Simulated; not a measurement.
Structure of molten Hf$_{18}$O$_{38}$Zr (periodic cell): The frame is taken from the liquid, at a set temperature of 3300 K (mean kinetic temperature of the stretch 3315 K), run with the CHGNet potential and a short-range wall. O atoms were pushed apart under 1.9 Å during the dynamics, to hinder bonds among them. The volume is set by the preparation, not predicted. It is a model cell: composition and starting density were chosen by hand, and all elements were melted together. The stretch lasted under a few ps.

```yaml
crystal:
  lattice:
    - [9.03457, 0.00000, 0.00000]
    - [0.00000, 9.03457, 0.00000]
    - [0.00000, 0.00000, 9.03457]
  atoms:
    - { symbol: Hf, position: [0.78592, 0.20658, 0.66696] }
    - { symbol: Hf, position: [0.15827, 0.77081, 0.74308] }
    - { symbol: Hf, position: [0.25596, 0.49089, 0.35564] }
    - { symbol: Hf, position: [0.45106, 0.99109, 0.61551] }
    - { symbol: Hf, position: [0.33371, 0.74151, 0.03534] }
    - { symbol: Hf, position: [0.48629, 0.75662, 0.46624] }
    - { symbol: Hf, position: [0.75238, 0.02484, 0.33947] }
    - { symbol: Hf, position: [0.31401, 0.12320, 0.87480] }
    - { symbol: Hf, position: [0.05189, 0.41369, 0.87829] }
    - { symbol: Hf, position: [0.03250, 0.77948, 0.30890] }
    - { symbol: Hf, position: [0.59817, 0.25594, 0.94229] }
    - { symbol: Hf, position: [0.66798, 0.65725, 0.12764] }
    - { symbol: Hf, position: [0.15216, 0.15090, 0.48898] }
    - { symbol: Hf, position: [0.80556, 0.79222, 0.73047] }
    - { symbol: Hf, position: [0.94865, 0.53876, 0.52670] }
    - { symbol: Hf, position: [0.42953, 0.09574, 0.22842] }
    - { symbol: Hf, position: [0.89359, 0.38418, 0.23438] }
    - { symbol: Hf, position: [0.44180, 0.51436, 0.71504] }
    - { symbol: O, position: [0.19560, 0.03410, 0.64936] }
    - { symbol: O, position: [0.22638, 0.68220, 0.22448] }
    - { symbol: O, position: [0.88712, 0.76486, 0.53126] }
    - { symbol: O, position: [0.10341, 0.42010, 0.08772] }
    - { symbol: O, position: [0.51668, 0.06055, 0.83441] }
    - { symbol: O, position: [0.30242, 0.82222, 0.52108] }
    - { symbol: O, position: [0.47576, 0.57031, 0.28281] }
    - { symbol: O, position: [0.01248, 0.89763, 0.73863] }
    - { symbol: O, position: [0.61042, 0.12647, 0.54399] }
    - { symbol: O, position: [0.72903, 0.78994, 0.95051] }
    - { symbol: O, position: [0.78928, 0.05968, 0.80425] }
    - { symbol: O, position: [0.52885, 0.81709, 0.20655] }
    - { symbol: O, position: [0.36142, 0.26602, 0.73277] }
    - { symbol: O, position: [0.77469, 0.38829, 0.43364] }
    - { symbol: O, position: [0.86699, 0.90994, 0.16910] }
    - { symbol: O, position: [0.84792, 0.59644, 0.24949] }
    - { symbol: O, position: [0.04916, 0.39626, 0.37427] }
    - { symbol: O, position: [0.54289, 0.97331, 0.39151] }
    - { symbol: O, position: [0.34789, 0.83487, 0.82532] }
    - { symbol: O, position: [0.51346, 0.58620, 0.97008] }
    - { symbol: O, position: [0.92784, 0.17103, 0.20728] }
    - { symbol: O, position: [0.15248, 0.65143, 0.47963] }
    - { symbol: O, position: [0.23487, 0.60240, 0.88075] }
    - { symbol: O, position: [0.41256, 0.29628, 0.02138] }
    - { symbol: O, position: [0.07130, 0.80283, 0.98012] }
    - { symbol: O, position: [0.14722, 0.94912, 0.35429] }
    - { symbol: O, position: [0.62889, 0.66294, 0.65731] }
    - { symbol: O, position: [0.91555, 0.08063, 0.52566] }
    - { symbol: O, position: [0.43112, 0.47083, 0.49733] }
    - { symbol: O, position: [0.96753, 0.36964, 0.67454] }
    - { symbol: O, position: [0.32975, 0.98775, 0.06456] }
    - { symbol: O, position: [0.29463, 0.23760, 0.35421] }
    - { symbol: O, position: [0.09307, 0.16100, 0.88974] }
    - { symbol: O, position: [0.64581, 0.17747, 0.20441] }
    - { symbol: O, position: [0.59942, 0.37483, 0.76392] }
    - { symbol: O, position: [0.93842, 0.59074, 0.76045] }
    - { symbol: O, position: [0.82057, 0.32454, 0.90017] }
    - { symbol: O, position: [0.60411, 0.89539, 0.61022] }
    - { symbol: Zr, position: [0.94126, 0.04465, 0.00484] }
```

Computed with PBE, scalar-relativistic without spin-orbit coupling (plane waves to 420 eV, PAW). Sampling: the zone centre alone; Fermi-Dirac width 0.1 eV; no spin polarisation.

Task: What static pressure (without the ions' kinetic part) does the frame have on this sampling and cutoff?

Result: 61.0 kbar

Task: Give the forces on the atoms.

Result: 
```csv
atom,Fx,Fy,Fz
Hf1,-0.35,3.65,-4.30
Hf2,1.55,-2.43,-0.44
Hf3,4.53,0.55,-2.60
Hf4,-8.60,11.20,4.40
Hf5,0.71,0.06,0.09
Hf6,4.43,-7.01,-5.99
Hf7,2.31,3.15,0.74
Hf8,-3.52,-1.22,1.55
Hf9,-0.47,0.47,1.18
Hf10,1.05,1.13,-2.01
Hf11,3.21,-0.95,-1.02
Hf12,-3.89,2.65,-2.72
Hf13,-6.09,-1.68,-0.47
Hf14,-2.06,1.12,4.24
Hf15,-3.97,-1.73,2.32
Hf16,-0.04,0.17,-0.18
Hf17,-0.84,-2.68,-0.69
Hf18,2.88,-1.37,1.68
O19,3.24,0.63,0.89
O20,-1.82,-0.33,0.23
O21,0.91,-1.15,-5.03
O22,-2.00,-0.05,0.91
O23,1.49,1.06,0.72
O24,2.28,0.74,2.12
O25,0.62,0.85,-1.31
O26,-5.59,2.63,0.69
O27,2.92,5.32,1.13
O28,0.66,-1.11,-0.04
O29,0.90,-2.96,3.98
O30,0.72,-0.28,-1.56
O31,-1.75,3.55,-2.22
O32,2.01,0.58,-0.10
O33,-0.59,-1.45,3.79
O34,0.83,2.67,-0.06
O35,2.65,-0.27,2.11
O36,-3.67,-0.58,-2.96
O37,1.20,1.85,-0.71
O38,0.01,0.43,0.67
O39,0.03,-1.52,-1.04
O40,-3.08,-2.87,0.79
O41,-0.30,-3.83,-1.86
O42,-2.25,-1.94,1.80
O43,1.31,1.63,1.29
O44,-0.42,2.34,0.05
O45,-2.92,-3.32,-0.78
O46,-0.42,0.85,-2.19
O47,-2.65,1.05,3.37
O48,1.35,-3.37,-3.10
O49,0.22,0.36,1.97
O50,2.07,-0.22,-1.48
O51,-0.92,1.44,1.30
O52,-1.32,-0.98,-1.03
O53,0.72,0.03,-0.80
O54,0.75,3.11,0.01
O55,1.53,-0.01,3.00
O56,10.41,-8.19,1.72
Zr57,0.04,-1.72,-2.03
```
(forces in eV/Å)
